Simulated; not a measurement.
Cells marked so need not be the phases stable at ambient conditions, and some may be hypothetical.

No gap correction and no spin-orbit coupling; mid-gap values are interpolated between computed energies.

A. SrPdF4 (I4/mcm, not sure to be the ambient phase, 12 atoms a cell, 15.1 Å³ an atom), along the normal of (100)
B. MoSe2 (P6_3/mmc, 6 atoms a cell, 20.0 Å³ an atom), along the normal of (001)
C. HfS2 (P-3m1, CdI2 type, not sure to be the ambient phase, 3 atoms a cell, 21.7 Å³ an atom), along the normal of (100)

Task: Put the candidates in order of mid-gap decay constant of the slowest evanescent state, lowest first, for PBEsol run with an electronic-structure code.

Result: C (0.14 1/Å), B (0.19 1/Å), A (0.55 1/Å)
